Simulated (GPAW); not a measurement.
# A short convergence ladder for CaF2 (Fm-3m, 3 atoms in the cell)

```yaml
crystal:
  lattice:
    - [0.00000, 2.74365, 2.74365]
    - [2.74365, 0.00000, 2.74365]
    - [2.74365, 2.74365, 0.00000]
  atoms:
    - { symbol: Ca, position: [0.00000, 0.00000, 0.00000] }
    - { symbol: F, position: [0.25000, 0.25000, 0.25000] }
    - { symbol: F, position: [0.75000, 0.75000, 0.75000] }
```

Base method: PBE, GPAW PAW datasets PBE (gpaw-data 1.0.1) (plane waves; GPAW).

Base settings: mode = pw; ecut = 900 eV; xc = PBE; kpts = 5 5 5; mesh shift (steps) = 0 0 0; occupations.name = fermi-dirac; occupations.width = 0.02 eV; nbands = -4; convergence.forces = 0.001 eV/Å; convergence.bands = -2.

Core times come from one kind of shared machine, to one figure; runs under 30 s give none. Rows with the same step count and force left did the same relaxation, so the spread of their times is machine noise, as large as any saving from a looser threshold here.

**The force threshold of a relaxation**

On CaF2 (I4mm, 3 atoms in the cell): one atom moved by 0.15 angstrom.

In this ladder: convergence.density = 1e-05 e/electron; optimizer = BFGS.

The mesh stays at the base's, so the ladder's end is converged at best in this setting alone.

Only quantities that move along the ladder and can be compared are tabulated.

| fmax | largest force left (eV/Å) | relaxation steps | core time / last (rough) |
|---|---|---|---|
| 0.2 eV/Å | 0.0123 | 2 | 0.6 |
| 0.1 eV/Å | 0.0123 | 2 | 0.9 |
| 0.05 eV/Å | 0.0123 | 2 | 0.9 |
| 0.03 eV/Å | 0.0123 | 2 | 0.9 |
| 0.02 eV/Å | 0.0123 | 2 | 0.6 |
| 0.01 eV/Å | 0.0002 | 3 | 1.0 |
| 0.005 eV/Å | 0.0002 | 3 | 1.0 |
| 0.002 eV/Å | 0.0002 | 3 | 0.7 |
| 0.001 eV/Å | 0.0002 | 3 | 1 |

Coarsest fmax that holds the largest force left within 0.01 eV/Å of the last step, with all finer ones: 0.01 eV/Å; the step before is off by 0.012 eV/Å.

On the base run: the starting cell has typed, rounded lattice constants, without a prior relaxation at this level. Its lattice was rescaled by up to half a per cent.
